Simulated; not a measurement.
Start of a relaxation of a hypothetical (Zn,Sn)N alloy cell SnZnN2 with Zn and Sn in separate layers. It was built as wurtzite, but preparation with a machine-learned potential has already flattened its metal–nitrogen layers, so it is no longer wurtzite:

```
CELL_PARAMETERS angstrom
      7.10134     0.00021    -0.00033
     -3.55049     6.14956    -0.00004
     -0.00061    -0.00044     9.91464
ATOMIC_POSITIONS crystal
  Sn 0.16722 0.33363 0.99037
  Zn 0.16711 0.33361 0.45023
  Sn 0.16720 0.83362 0.99037
  Zn 0.16710 0.83361 0.45023
  Sn 0.66721 0.33362 0.99037
  Zn 0.66711 0.33361 0.45023
  Sn 0.66721 0.83363 0.99037
  Zn 0.66711 0.83361 0.45023
  Zn 0.33290 0.16640 0.23762
  Sn 0.33298 0.16647 0.69753
  Zn 0.33290 0.66639 0.23762
  Sn 0.33297 0.66646 0.69753
  Zn 0.83289 0.16639 0.23762
  Sn 0.83297 0.16646 0.69753
  Zn 0.83290 0.66640 0.23762
  Sn 0.83298 0.66646 0.69753
  N  0.16592 0.33291 0.20386
  N  0.16652 0.33324 0.74743
  N  0.16592 0.83291 0.20386
  N  0.16652 0.83324 0.74743
  N  0.66592 0.33291 0.20386
  N  0.66652 0.33324 0.74743
  N  0.66592 0.83291 0.20386
  N  0.66652 0.83323 0.74743
  N  0.33391 0.16701 0.48424
  N  0.33346 0.16674 0.94072
  N  0.33391 0.66701 0.48424
  N  0.33346 0.66675 0.94072
  N  0.83391 0.16701 0.48424
  N  0.83346 0.16675 0.94071
  N  0.83391 0.66701 0.48424
  N  0.83346 0.66675 0.94072
```

All values below come from PBE (plane waves to 420 eV, PAW). No spin–orbit coupling. Its k-point mesh 4×4×2, Fermi–Dirac width 0.01 eV.

Held fixed: nothing of the cell; free forces relaxed under 0.03 eV/Å.

**Question.** What does it relax into, and how much energy is released?

**Answer.** The energy falls by 0.171 eV, and the end has space group P-3m1.

```
CELL_PARAMETERS angstrom
      7.11767    -0.00004    -0.00004
     -3.55887     6.16416     0.00001
     -0.00021    -0.00012     9.81502
ATOMIC_POSITIONS crystal
  Sn 0.16667 0.33333 0.99320
  Zn 0.16667 0.33334 0.44170
  Sn 0.16667 0.83333 0.99320
  Zn 0.16667 0.83333 0.44170
  Sn 0.66667 0.33333 0.99320
  Zn 0.66667 0.33333 0.44170
  Sn 0.66667 0.83333 0.99320
  Zn 0.66667 0.83333 0.44170
  Zn 0.33333 0.16667 0.24630
  Sn 0.33333 0.16667 0.69480
  Zn 0.33333 0.66666 0.24630
  Sn 0.33333 0.66667 0.69480
  Zn 0.83333 0.16667 0.24630
  Sn 0.83333 0.16667 0.69480
  Zn 0.83333 0.66667 0.24630
  Sn 0.83333 0.66667 0.69480
  N  0.16667 0.33333 0.20919
  N  0.16667 0.33333 0.74540
  N  0.16667 0.83333 0.20919
  N  0.16667 0.83333 0.74540
  N  0.66667 0.33333 0.20919
  N  0.66667 0.33333 0.74540
  N  0.66667 0.83333 0.20919
  N  0.66667 0.83333 0.74540
  N  0.33333 0.16667 0.47881
  N  0.33333 0.16667 0.94261
  N  0.33333 0.66667 0.47881
  N  0.33333 0.66667 0.94261
  N  0.83333 0.16667 0.47881
  N  0.83333 0.16667 0.94261
  N  0.83333 0.66667 0.47881
  N  0.83333 0.66667 0.94261
```
